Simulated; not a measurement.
Cells marked so need not be the phases stable at ambient conditions, and some may be hypothetical.

 Where the default PAW files enter, the runs use the earlier of the program's two default sets.

The gap is the functional's own, uncorrected, and κ follows it; spin-orbit coupling is left out. Mid-gap values are interpolated between the computed energies.

A. CdS (P6_3mc, wurtzite, 4 atoms a cell, 25.5 Å³ an atom), along the normal of (001)
B. SnS$_{2}$ (P-3m1, CdI2 type, 3 atoms a cell, 22.6 Å³ an atom), along the normal of (001)
C. SiO$_{2}$ (R-3, not sure to be the ambient phase, 18 atoms a cell, 17.8 Å³ an atom), along the normal of (110)

Task: Order them by mid-gap decay constant of the slowest evanescent state (lowest first) at the level r2SCAN.

Result: A (0.12 1/Å), B (0.15 1/Å), C (0.57 1/Å)
